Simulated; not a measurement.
**A computed series for ZnS: response to strain**

The reference is ZnS in the wurtzite structure (space group P6_3mc, No. 186).

```
ZnS
1.0
    3.84514     0.00000     0.00000
   -1.92257     3.32999     0.00000
    0.00000     0.00000     6.30573
Zn S
2 2
Direct
  0.66667   0.33333   0.99985
  0.33333   0.66667   0.49985
  0.66667   0.33333   0.62535
  0.33333   0.66667   0.12535
```

Cartesian axes are those of the cell as printed.

Strains are applied to the cell and any free atomic positions relax; under biaxial strain the out-of-plane vector relaxes too.

Calculations: PBE, spin-orbit coupling left out, earlier PAW set.

Candidates:
(a) isotropic strain +5.88 %
(b) uniaxial strain ε_xx = +4.55 %
(c) biaxial strain −2.15 %, plane normal [001], relaxed out of plane

Before the change:

```
Item        Value
--------  -------
Band gap  2.07 eV
```

Q: Order them by band gap, highest first.

A: (c) biaxial strain −2.15 %, plane normal [001], relaxed out of plane (2.09 eV), (b) uniaxial strain ε_xx = +4.55 % (1.84 eV), (a) isotropic strain +5.88 % (1.36 eV)

Whether these cells are dynamically stable was not tested.
